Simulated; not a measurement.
**Defect calculation: Mg vacancy in MgS (Fm-3m)**

The numbers are results of PBE, PAW (plane waves to 420 eV), not measurements. A supercell of 64 sites (2×2×2 repeats of a cell of 8 atoms) was used; the energies come from a 2×2×2 shifted sampling of its zone. Site at the start: the Mg site. Energies of charged states are corrected for periodic images (point charge plus alignment at distant sites). Dielectric constants: PBE linear response of the host. Host gap at this level: 2.76 eV. These values are not converged in cell size to better than tenths of an eV. Levels are measured in PBE's own, too narrow, gap. Spin–orbit coupling is left out. Each state is the lowest found from its start.

Formation energies E_f are given with the Fermi level at the valence-band maximum. Chemical conditions: Mg-rich (Δμ(Mg) = 0.00 eV; only phases computed here count, gases as isolated molecules at 0 K); S-rich (Δμ(Mg) = -2.90 eV; only phases computed here count, gases as isolated molecules at 0 K). Reference phases: Mg: hcp Mg.

Charges with a result: +1, 0, −1, −2. Others weren't obtained, and one of them could lie lower, also by skipping a charge.

| charge | moment (μB) | point group | largest move off a lattice site (Å) | image correction with alignment (eV) | E_f, Mg-rich (eV) | E_f, S-rich (eV) | above the lowest spin state (eV) |
|---|---|---|---|---|---|---|---|
| +1* | fractional | – | 0.08 | – | – | – | 0.00 |
| +1* | fractional | – | 0.08 | – | – | – | 0.00 |
| 0* | fractional | – | 0.09 | – | – | – | 0.00 |
| 0† | not spin-polarised | – | 0.09 | – | – | – | 0.01 |
| −1* | fractional | – | 0.10 | – | – | – | 0.00 |
| −1* | fractional | – | 0.10 | – | – | – | 0.00 |
| −2 | not spin-polarised | Oh | 0.11 | 0.77 | 5.65 | 2.75 | 0.00 |

* At this level the carrier isn't localised at the defect: at charge +1 holes occupy the valence band; at charge 0 holes occupy the valence band; at charge −1 holes occupy the valence band. Such a state is shallow or no state of the defect, and this cell gives it no level.

† A state of higher energy that isn't settled, so no formation energy is given for it.

Point groups are those of the whole cell at tolerances of 0.03 and 0.1 Å ("near" where only the looser one holds); none is given for unsettled states.

Starting moments that weren't kept: charge +1 began with 3 μB and ended with 0.9; charge −1 began with 3 μB and ended with 0.9.

All states together cost roughly 60 core-minutes.
